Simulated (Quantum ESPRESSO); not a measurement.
Output of a Quantum ESPRESSO run (abridged):

```
     Message from routine setup:
     using ibrav=0 with symmetry is DISCOURAGED, use correct ibrav instead
     G-vector sticks info
     --------------------
     sticks:   dense  smooth     PW     G-vecs:    dense   smooth      PW
     Sum        1309     661    199                31415    11191    1917

     bravais-lattice index     =            0
     lattice parameter (alat)  =       7.7332  a.u.
     unit-cell volume          =     327.0144 (a.u.)^3
     number of atoms/cell      =            2
     number of atomic types    =            2
     number of electrons       =        26.00
     number of Kohn-Sham states=           17
     kinetic-energy cutoff     =      40.0000  Ry
     charge density cutoff     =     320.0000  Ry
     scf convergence threshold =      1.0E-10
     mixing beta               =       0.7000
     number of iterations used =            8  plain     mixing
     Exchange-correlation=  SLA  PW   PBX  PBC
                           (   1   4   3   4   0   0   0)

     crystal axes: (cart. coord. in units of alat)
               a(1) = (   0.000000   0.707107   0.707107 )
               a(2) = (   0.707107   0.000000   0.707107 )
               a(3) = (   0.707107   0.707107   0.000000 )

     reciprocal axes: (cart. coord. in units 2 pi/alat)
               b(1) = ( -0.707107  0.707107  0.707107 )
               b(2) = (  0.707107 -0.707107  0.707107 )
               b(3) = (  0.707107  0.707107 -0.707107 )

     ./ag_pbe_v1.4.uspp.F.UPF
     Pseudo is Ultrasoft + core correction, Zval = 19.0
     Using radial grid of  887 points,  6 beta functions with:
     Q(r) pseudized with  6 coefficients,  rinner =    1.300   1.300   1.300
                                                       1.300   1.300

     ./br_pbe_v1.4.uspp.F.UPF
     Pseudo is Ultrasoft + core correction, Zval =  7.0
     Using radial grid of  879 points,  6 beta functions with:
     Q(r) pseudized with  8 coefficients,  rinner =    1.100   1.100   1.100
                                                       1.100   1.100

     atomic species   valence    mass     pseudopotential
     Ag               19.00   107.86820     Ag( 1.00)
     Br                7.00    79.90400     Br( 1.00)

     48 Sym. Ops., with inversion, found

   Cartesian axes

     site n.     atom                  positions (alat units)
         1        Ag     tau(   1) = (   0.0000000   0.0000000   0.0000000  )
         2        Br     tau(   2) = (   0.7071068   0.7071068   0.7071068  )

     number of k points=    20  Fermi-Dirac smearing, width (Ry)=  0.0007
                       cart. coord. in units 2pi/alat
        k(    1) = (   0.0000000   0.0000000   0.0000000), wk =   0.0058309
        k(    2) = (   0.1010153   0.1010153  -0.1010153), wk =   0.0466472
        k(    3) = (   0.2020305   0.2020305  -0.2020305), wk =   0.0466472
   [... 17 lines left out ...]

     Dense  grid:    31415 G-vectors     FFT dimensions: (  45,  45,  45)

     Smooth grid:    11191 G-vectors     FFT dimensions: (  32,  32,  32)

     Initial potential from superposition of free atoms

     starting charge      25.4999, renormalised to      26.0000

     Self-consistent Calculation

     iteration #  1     ecut=    40.00 Ry     beta= 0.70
     Davidson diagonalization with overlap
     ethr =  1.00E-02,  avg # of iterations =  3.6

     total energy              =    -342.07127471 Ry
     estimated scf accuracy    <       0.75797082 Ry

     iteration #  2     ecut=    40.00 Ry     beta= 0.70
     Davidson diagonalization with overlap
     ethr =  2.92E-03,  avg # of iterations =  2.2

     total energy              =    -342.36452563 Ry
     estimated scf accuracy    <       0.92373878 Ry

     iteration #  3     ecut=    40.00 Ry     beta= 0.70
     Davidson diagonalization with overlap
     ethr =  2.92E-03,  avg # of iterations =  2.0

     total energy              =    -342.51235408 Ry
     estimated scf accuracy    <       0.01361570 Ry

   [... 5 blocks of this kind left out ...]

     iteration #  9     ecut=    40.00 Ry     beta= 0.70
     Davidson diagonalization with overlap
     ethr =  3.64E-11,  avg # of iterations =  2.0

     total energy              =    -342.51427847 Ry
     estimated scf accuracy    <          1.4E-10 Ry

     iteration # 10     ecut=    40.00 Ry     beta= 0.70
     Davidson diagonalization with overlap
     ethr =  5.55E-13,  avg # of iterations =  2.3

     End of self-consistent calculation

          k = 0.0000 0.0000 0.0000 (  1411 PWs)   bands (ev):

   -82.2618 -45.7783 -45.7783 -45.7783  -7.1284   5.1035   5.1035   5.1035
     5.1037   5.1037   5.9544   5.9544   5.9544   8.4755  17.7331  17.7331
    17.7331

          k = 0.1010 0.1010-0.1010 (  1399 PWs)   bands (ev):

   -82.2618 -45.7784 -45.7783 -45.7783  -7.0551   4.6462   4.6462   4.6501
     5.1559   5.1559   5.5770   6.4958   6.4958   9.4983  16.1780  17.1955
    17.1955

   [... 18 blocks of this kind left out ...]

     the Fermi energy is     8.1284 ev

!    total energy              =    -342.51427847 Ry
     estimated scf accuracy    <          1.0E-11 Ry
     smearing contrib. (-TS)   =      -0.00000000 Ry
     internal energy E=F+TS    =    -342.51427847 Ry

     The total energy is F=E-TS. E is the sum of the following terms:
     one-electron contribution =    -195.27181826 Ry
     hartree contribution      =     106.31473954 Ry
     xc contribution           =     -55.16867447 Ry
     ewald contribution        =    -198.38852528 Ry

     convergence has been achieved in  10 iterations

     Forces acting on atoms (cartesian axes, Ry/au):

     atom    1 type  1   force =     0.00000000    0.00000000   -0.00000000
     atom    2 type  2   force =     0.00000000    0.00000000    0.00000000

     Total force =     0.000000     Total SCF correction =     0.000000

          total   stress  (Ry/bohr**3)                   (kbar)     P=        5.68
   0.00003863   0.00000000   0.00000000            5.68        0.00        0.00
   0.00000000   0.00003863   0.00000000            0.00        5.68        0.00
   0.00000000   0.00000000   0.00003863            0.00        0.00        5.68

   JOB DONE.
```

Problem. Write an input that gives this output.

Solution. Other spellings and defaults could give the same log, and not every line can be read from it. The input that was run (DFT, PBE, plane waves, GBRV 1.5 ultrasoft (PBE) pseudopotentials):

```fortran
&CONTROL
  calculation = 'scf'
  prefix = 'scf'
  outdir = './out'
  pseudo_dir = './'
  tprnfor = .true.
  tstress = .true.
/
&SYSTEM
  ibrav = 0
  nat = 2
  ntyp = 2
  ecutwfc = 40
  ecutrho = 320
  occupations = 'smearing'
  smearing = 'fd'
  degauss = 0.000734986
/
&ELECTRONS
  conv_thr = 1.0d-10
  mixing_beta = 0.7
/
ATOMIC_SPECIES
Ag   107.8682  ag_pbe_v1.4.uspp.F.UPF
Br    79.9040  br_pbe_v1.4.uspp.F.UPF
CELL_PARAMETERS {angstrom}
   0.0000000000     2.8936550000     2.8936550000
   2.8936550000     0.0000000000     2.8936550000
   2.8936550000     2.8936550000     0.0000000000
ATOMIC_POSITIONS {angstrom}
Ag    0.0000000000    0.0000000000    0.0000000000
Br    2.8936550000    2.8936550000    2.8936550000
K_POINTS {automatic}
7 7 7  0 0 0
```

The starting cell has typed, rounded lattice constants, without a prior relaxation at this level. Its lattice was rescaled by up to half a per cent.
